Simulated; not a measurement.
An input (Kohn–Sham DFT with the PBEsol functional, run with PAW and 420 eV plane waves, no SOC):

Input:
```yaml
crystal:
  lattice:
    - [0, 1.8843447313, 1.8843447313]
    - [1.8843447313, 0, 1.8843447313]
    - [1.8843447313, 1.8843447313, 0]
  atoms:
    - { symbol: Ru, position: [0, 0, 0] }
basis: { ecutwfc: 420, ecutrho_ratio: 4, xc_grid: 2, fft_grid_basis: typed }
kpoints: { mp_grid: { grid: [21, 21, 21] } }
hamiltonian:
  xc: pbesol
  dispersion: none
  pseudopotentials: { kind: paw }
scf: { occupations: { method: fermi_dirac, width: 0.05 }, convergence: { dr2_threshold: 0.0000000001 } }
output: { forces: true, stress: true }
checkpoint: { write: state.ck, write_every: 1000 }
```

Q: Which symmetry and how many k-points will the program report, and about how many plane waves at Γ?

A: Space group Fm-3m (ITA 225) with 48 operations, k-points 286 of 9261, and 259 plane waves at Γ.

Whether these cells are dynamically stable was not tested. All final runs are without spin polarisation. The cell was made from Ag by this change: Ag → Ru; the result is a model cell. This is not the structure that Ru has at room temperature and ambient pressure.
